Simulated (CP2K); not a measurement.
```xyz
12
Lattice="3.4837 0.0000 0.0000 -1.7419 3.0170 0.0000 0.0000 0.0000 39.4901" Properties=species:S:1:pos:R:3 pbc="T T T"
Te     0.0000     0.0000    12.9662
Te     0.0000     2.0113     1.8825
Te     0.0000     2.0113    16.7209
Te     0.0000     2.0113     5.5357
Te     0.0000     2.0113    20.3737
Te     0.0000     0.0000     9.2904
Mo     0.0000     0.0000     3.7081
Mo     0.0000     0.0000    18.5477
W      0.0000     2.0113    11.1283
W      0.0000     2.0113    25.9663
Se     0.0000     0.0000    27.5826
Se     0.0000     0.0000    24.3484
```

Method: PBEsol, GPW, TZV2P-MOLOPT-SR-GTH basis, GTH-PBE potentials (GTH_POTENTIALS) run with CP2K.

The set-up and first iterations of a CP2K log for Te3MoWSe (P3m1, 12 atoms in the cell):

```
 GLOBAL| Method name                                                        CP2K
 GLOBAL| Project name                                                       calc
 GLOBAL| Run type                                                   ENERGY_FORCE

 TOTAL NUMBERS AND MAXIMUM NUMBERS

  Total number of            - Atomic kinds:                                   4
                             - Atoms:                                         12
                             - Shell sets:                                    12
                             - Shells:                                       112
                             - Primitive Cartesian functions:                 64
                             - Cartesian basis functions:                    396
                             - Spherical basis functions:                    344

  Maximum angular momentum of- Orbital basis functions:                        3
   [... lines left out ...]
                        max_diis:                                              4
                        eps_scf:                                        1.00E-06
                        eps_diis:                                       1.00E-01
                        eps_eigval:                                     1.00E-05
                        level_shift [a.u.]:                             0.000000
                        added MOs                                        17    0
                        Mixing method:                            BROYDEN_MIXING
                                                charge density mixing in g-space
                        Smear method:                                   GAUSSIAN
                        Smearing width (sigma) [a.u.]:                  3.67E-04
                        Accuracy threshold:                             1.00E-10
                        No outer SCF

 Extrapolation method: initial_guess

 Number of electrons:                                                        104
 Number of occupied orbitals:                                                 52
 Number of molecular orbitals:                                                69

 Number of orbital functions:                                                344
 Number of independent orbital functions:                                    344
 SCF WAVEFUNCTION OPTIMIZATION

  Step     Update method      Time    Convergence         Total energy    Change
     1 NoMix/Diag. 0.30E+00      -     2.26727189      -342.0246799749 -3.42E+02
     2 Broy./Diag. 0.30E+00      -     0.22446787      -344.4984761212 -2.47E+00
     3 Broy./Diag. 0.30E+00      -     0.10315679      -340.7627844668  3.74E+00
     4 Broy./Diag. 0.30E+00      -     0.04236180      -340.9903527646 -2.28E-01
     5 Broy./Diag. 0.30E+00      -     0.01205382      -340.1308193270  8.60E-01
     6 Broy./Diag. 0.30E+00      -     0.00533928      -340.3533667010 -2.23E-01
```

Task: Will this run converge, and how will it end?

Result: The run converged in 27 iterations. Convergence of the loop says nothing yet on basis, mesh or lower states. It ends on: free energy E − TS -9263.9485 eV; top of the valence band (on the code's own zero) 3.86 eV; gap on the k-point mesh 0.91 eV; pressure -0.24 GPa; largest force (vector length) 0.179 eV/Å. The log goes on:

```
   [... 17 lines left out ...]
    24 Broy./Diag. 0.30E+00      -     0.00000244      -340.4438352115  8.26E-06
    25 Broy./Diag. 0.30E+00      -     0.00000260      -340.4438297065  5.50E-06
    26 Broy./Diag. 0.30E+00      -     0.00000133      -340.4438279045  1.80E-06
    27 Broy./Diag. 0.30E+00      -     0.00000072      -340.4438256193  2.29E-06
  *** SCF run converged in    27 steps ***

  Overlap energy of the core charge distribution:               0.00000001207371
  Self energy of the core charge distribution:               -607.74007636455872
  Core Hamiltonian energy:                                    132.46250869889744
  Hartree energy:                                             180.66436542290023
  Exchange-correlation energy:                                -45.83062338858660
  Smearing free energy correction:                              0.00000000000000
  Fermi energy:                                                 0.15268770619944

  Total energy:                                              -340.44382561927404
  Total energy (extrapolated to sigma->0):                   -340.44382561927404

 ENERGY| Total FORCE_EVAL ( QS ) energy [hartree]           -340.443826712025555

 FORCES| Atomic forces [hartree/bohr]
 FORCES|   Atom     x               y               z               |f|
   [... lines left out ...]
 FORCES| Total atomic force                                       6.31030870E-05

 STRESS| Analytical stress tensor [bar]
 STRESS|                        x                   y                   z
 STRESS|      x       -3.19037512875E+03  -9.77910827128E+00   4.52923687680E-04
 STRESS|      y       -9.77910827128E+00  -3.20188868161E+03   8.57843281914E-04
 STRESS|      z        4.52923687680E-04   8.57843281914E-04  -7.41094102209E+02
 STRESS| 1/3 Trace                                            -2.37778597085E+03
```

For comparison: a first run (DFT PBEsol, GPW, DZVP-MOLOPT-SR-GTH basis, GTH-PBE potentials (GTH_POTENTIALS)) was changed to give this one (Te/BASIS_SET: DZVP-MOLOPT-SR-GTH → TZV2P-MOLOPT-SR-GTH; Mo/BASIS_SET: DZVP-MOLOPT-SR-GTH → TZV2P-MOLOPT-SR-GTH; W/BASIS_SET: DZVP-MOLOPT-SR-GTH → TZV2P-MOLOPT-SR-GTH; Se/BASIS_SET: DZVP-MOLOPT-SR-GTH → TZV2P-MOLOPT-SR-GTH), and from it to this one the free energy goes down by 47.8 meV/atom, the pressure goes from -0.02 to -0.24 GPa, the largest force goes from 0.199 to 0.179 eV/Å and the gap on the mesh goes from 0.963 to 0.913 eV.

The cell holds a slab of four layers (MoTe2, WTe2, MoTe2 and WSe2) with a wide vacuum along c, so the pressure is an average over slab and vacuum and not that of a bulk crystal. The starting cell comes from a database of computed structures (which also holds hypothetical and non-ambient phases and stackings), without a prior relaxation at this level. Its lattice was rescaled by a random factor within 2.5 % of one. Spin-orbit coupling is off. Values carry the incompleteness of an atom-centred basis. The potentials were made for another functional than the one used.

The run was DFT PBEsol, GPW, TZV2P-MOLOPT-SR-GTH basis, GTH-PBE potentials (GTH_POTENTIALS). Main settings of its input:

- CUTOFF: 500 Ry
- REL_CUTOFF: 40 Ry
- SMEAR/METHOD: GAUSSIAN
- SIGMA: 0.01 eV
- KPOINTS/SCHEME: MONKHORST-PACK 7 7 1
- XC_FUNCTIONAL: PBE:PBESOL
- Te/BASIS_SET: TZV2P-MOLOPT-SR-GTH
- Te/POTENTIAL: GTH-PBE-q6
- Mo/BASIS_SET: TZV2P-MOLOPT-SR-GTH
- Mo/POTENTIAL: GTH-PBE-q14
- W/BASIS_SET: TZV2P-MOLOPT-SR-GTH
- W/POTENTIAL: GTH-PBE-q14
